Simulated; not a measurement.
We consider LuAlO₃ (P6₃/mmc, No. 194, 10 atoms in the cell; start mp-755358), described by dielectric-dependent PBEsol hybrid (PAW).

Run with plane-wave cutoff 460 eV, 9×9×2 k mesh (along the axes of the cell as run), Fermi–Dirac smearing 0.01 eV, exact-exchange fraction 0.256 as found, scalar-relativistic PAW data made under PBE.

Cell (relaxed with PBEsol):

```cif
data_Al2Lu2O6
_chemical_formula_sum 'Lu2 Al2 O6'
_space_group_name_H-M_alt 'P63/mmc'
_space_group_IT_number 194
_space_group_name_Hall '-P 6c 2c'
_cell_length_a 3.36575
_cell_length_b 3.36575
_cell_length_c 11.47292
_cell_angle_alpha 90.000
_cell_angle_beta 90.000
_cell_angle_gamma 120.000
loop_
_atom_site_label
_atom_site_type_symbol
_atom_site_symmetry_multiplicity
_atom_site_Wyckoff_symbol
_atom_site_fract_x
_atom_site_fract_y
_atom_site_fract_z
_atom_site_occupancy
Lu1 Lu 2 a 0.00000 0.00000 0.00000 1
Al1 Al 2 c 0.33333 0.66667 0.25000 1
O1 O 4 f 0.33333 0.66667 0.09071 1
O2 O 2 b 0.00000 0.00000 0.25000 1
```

Predict the band gap.


- band gap: 5.99 eV (on the SCF k mesh)

Note: cell and atoms aren't relaxed at this level (pressure -3.0 GPa).

Spin–orbit coupling is not included.

Static lattice: no zero-point or thermal effects.

The result took about 6 core-minutes (a rough figure).

A start named mp-… is a Materials Project structure, which need not be a measured phase.

The program is a first-principles code.
